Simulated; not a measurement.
A computed series for KBr: response to strain

Consider KBr in the rock salt structure (space group Fm-3m, No. 225; a = 6.549 Å). Axes: x, y, z lie along the cube axes.

Strains are applied to the cell and any free atomic positions relax; under biaxial strain the out-of-plane vector relaxes too.

Calculations: DFT with PBEsol, PAW potentials and a 420 eV plane-wave cutoff, spin-orbit coupling left out.

```tsv
biaxial strain, plane normal [111], relaxed out of plane (%)	out-of-plane strain (%)
0	0.00
0.42	-0.42
0.83	-0.87
1.25	-1.34
1.67	-1.81
2.08	?
2.5	-2.77
```

Fit ε⊥ = −νε + γε² (strains in %) to the rows shown and predict the withheld row.

Least squares on the printed values gives ν = 1.02 (the biaxial Poisson response) and γ = -0.034 (largest residual 0.02 %); this predicts -2.28 %, and the run gives -2.28 %, in agreement.

Stability against distortions was not tested.
